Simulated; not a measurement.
Consider the following.

```
Ge
1.0
    4.00531     0.00000     0.00000
   -2.00265     3.46870     0.00000
    0.00000     0.00000     6.50723
Ge
4
Cartesian
  2.00265   1.15623   0.40252
  0.00000   2.31247   6.10472
  0.00000   2.31247   3.65613
  2.00265   1.15623   2.85110
```

Level of theory: PBEsol, rigid bands (plane waves, PAW, scalar-relativistic). Condition of this run: uniaxial stress zz = 2 GPa (compression positive) (the target of the relaxation). Geometry: cell and atoms relaxed with PBEsol, then loaded as said.

Problem. Is this a good metal at this level?

Solution. No. No gap is resolved, and few carriers conduct, as in a semimetal or a zero-gap semiconductor. N(E_F) = 0.108 states/eV a cell at 300 K and the Drude plasma energy along the best axis is 1.04 eV, several times under that of a simple or noble metal.

Spin-orbit coupling is left out; it can open or close a small gap.
